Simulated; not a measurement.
A structure of Pb-slab on GaS (a run towards one local minimum of the spacing) (facing atoms over hollows or bridges; layers strained to one cell) off equilibrium:

```yaml
crystal:
  lattice:
    - [3.59134, 0.00000, 0.00000]
    - [-1.79567, 3.11019, 0.00000]
    - [0.00000, 0.00000, 34.13100]
  atoms:
    - { symbol: S, position: [0.66667, 0.33333, 0.26369] }
    - { symbol: Ga, position: [0.33333, 0.66667, 0.29563] }
    - { symbol: Ga, position: [0.33333, 0.66667, 0.36770] }
    - { symbol: S, position: [0.66667, 0.33333, 0.39964] }
    - { symbol: Pb, position: [0.00000, 0.00000, 0.48460] }
    - { symbol: Pb, position: [0.33333, 0.66667, 0.56851] }
    - { symbol: Pb, position: [0.66667, 0.33333, 0.65241] }
    - { symbol: Pb, position: [0.00000, 0.00000, 0.73631] }
```

The numbers are results of PBE+D3(BJ) (plane waves to 420 eV, PAW), not measurements. Scalar-relativistic, without spin–orbit coupling. Its k-point mesh 15×15×1, Fermi–Dirac width 0.05 eV. A dipole correction is on.

Question: What forces act on the atoms (eV/Å, in the order given)?

Answer: 
| atom | Fx | Fy | Fz |
|---|---|---|---|
| S1 | 0.000 | 0.000 | -0.013 |
| Ga2 | 0.000 | 0.000 | 0.091 |
| Ga3 | 0.000 | 0.000 | -0.321 |
| S4 | 0.000 | 0.000 | 0.016 |
| Pb5 | 0.000 | 0.000 | 0.390 |
| Pb6 | 0.000 | 0.000 | -0.093 |
| Pb7 | 0.000 | 0.000 | -0.054 |
| Pb8 | 0.000 | 0.000 | -0.017 |
